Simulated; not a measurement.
We consider TeO₂ (Pbca, No. 61; start mp-2125; structure not from a measured cell), described by PBE (PAW).

Run with plane-wave cutoff 500 eV, 8×8×4 k mesh (along the axes of the cell as run), Fermi–Dirac smearing 0.05 eV, scalar-relativistic PAW data made under PBE.

Cell (relaxed at this level):

O2Te is taken in the orthorhombic space group Pbca (No. 61), Pearson symbol oP24. Conventional cell: a = 5.6337 Å, b = 5.7561 Å, c = 12.3961 Å, α = β = γ = 90.00°. Te on 8c is coordinated by 2 O at 1.924–1.935 Å and 2 O at 2.096–2.175 Å and 1 O at 2.734 Å (square pyramidal). O1 on 8c sees 1 Te at 1.935 Å and 1 Te at 2.096 Å (bent). O2 on 8c has 1 Te at 1.924 Å and 1 Te at 2.175 Å and 1 Te at 2.734 Å (trigonal planar). (Neighbours: up to the widest gap in distance over summed covalent radii, below 1.35, at either atom.)

Question: Estimate the band gap that the calculation returns.

Answer: 
- band gap = 2.31 eV (on the SCF k mesh)

Note: the relaxation could not lower the start's symmetry, so the cell can be a saddle point above a distorted one.

Spin–orbit coupling is not included.

Computed values are for the static lattice.

A start named mp-… is a Materials Project structure, which need not be a measured phase.
